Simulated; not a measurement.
Consider the following.

```yaml
crystal:
  lattice:
    - [0.00000, 2.82948, 2.86987]
    - [2.82948, 0.00000, 2.86987]
    - [2.82948, 2.82948, 0.00000]
  atoms:
    - { symbol: Ge, position: [0.50000, 0.50000, 0.50000] }
    - { symbol: Ge, position: [0.75000, 0.75000, 0.75000] }
```

Level of theory: PBEsol, rigid bands (plane waves, PAW, scalar-relativistic). Condition of this run: uniaxial stress zz = -1 GPa (compression positive) (the target of the relaxation). How the cell was made: cell and atoms relaxed with PBEsol, then loaded as said.

Question: Is this a good metal at this level?

Answer: No gap shows at this level, but r2SCAN opens one on the same cell, so the missing gap may be the functional's error (that test had no spin-orbit coupling). N(E_F) = 0.0134 states/eV a cell at 300 K and the Drude plasma energy along the best axis is 0.30 eV, against 9 to 13 eV for Cu, Ag and Al at such levels.

Spin-orbit coupling is left out; it can open or close a small gap.
